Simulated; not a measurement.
Here is the system:

```
CaO
1.0
    3.41299     0.00000     0.00000
    1.70650     2.95574     0.00000
    1.70650    -0.98525     2.73223
Ca O
1 1
Direct
  0.00000   0.00000   0.00000
  0.00000   0.50000   0.50000
```

No spin polarisation.

Level of theory: PBEsol, PAW, cutoff 420 eV, without spin-orbit coupling. k-mesh 12×12×12 (Γ-centred); smearing 0.05 eV (Fermi–Dirac).

Task: Predict the smallest direct gap.

Result: 3.90 eV.

Task: What is the computed pressure (mean of the normal stresses, compression positive)?

Result: -1.97 GPa.

Task: What is the computed electron mass?

Result: 1.4 mₑ along k, 0.43 mₑ across (at X).

The cells carry an imposed strain or load. Masses are band curvatures over ±0.01 Å⁻¹ around the edge. Along k means along the line from Γ to the band edge. No phonon test of stability was made. The cell was made from CaO in the rock salt structure (space group Fm-3m, No. 225) by this change: biaxial strain +1.25 %, plane normal [111], relaxed out of plane.
